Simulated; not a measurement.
Seebeck coefficient (μV/K, mean over directions) of p-type SiC (F-43m) against carrier density, PBEsol with spin-orbit coupling, rigid bands. Computed gap 1.24 eV; densities at which minority carriers matter at this gap, or further valleys turn the trend, are left out. Conductivity mass 0.70 mₑ (harmonic mean over directions), N_v = 1.4e20 cm⁻³ at 300 K.

```csv
hole density,300 K,500 K,800 K
1e18 cm⁻³,642,700,755
3e18 cm⁻³,547,606,660
1e19 cm⁻³,444,___,556
3e19 cm⁻³,350,408,462
1e20 cm⁻³,___,305,359
3e20 cm⁻³,161,214,266
1e21 cm⁻³,82,123,___
```

Task: Fill in the missing entries.

Result: 
- 1e19 cm⁻³, 500 K: 502
- 1e20 cm⁻³, 300 K: 249
- 1e21 cm⁻³, 800 K: 169

Rigid bands with a gap fixed in temperature, one relaxation time for all states, no polarons or phonon drag, and whether or not such doping can be reached.
